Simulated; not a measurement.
Consider Al2CdS4 (space group I-4, No. 82; a = 5.521 Å, c = 10.154 Å). Axes: x, y, z lie along a, b, c of the conventional cell.

Calculations: PBEsol (PAW, no spin-orbit coupling).

The change: an isotropic linear strain of −3.00 %, atoms relaxed at fixed cell.

Predict the stress tensor and what it implies for the stiffness.

Stress of the strained cell less that of the base (GPa, compression positive):
```
   4.47    0.00    0.00
   0.00    4.47    0.00
   0.00    0.00    4.61
```

Then B = −ΔP/(ΔV/V₀) with ΔV/V₀ = -0.0873 gives secant stiffness values (nonlinear terms included at this strain): B (at held cell shape, above the free-shape value) ≈ 52 GPa.

As a check, the harmonic strain energy −½ V₀ Δσ:ε is 28 meV/atom; the computed energy rise is 25 meV/atom.

No phonon test of stability was made.
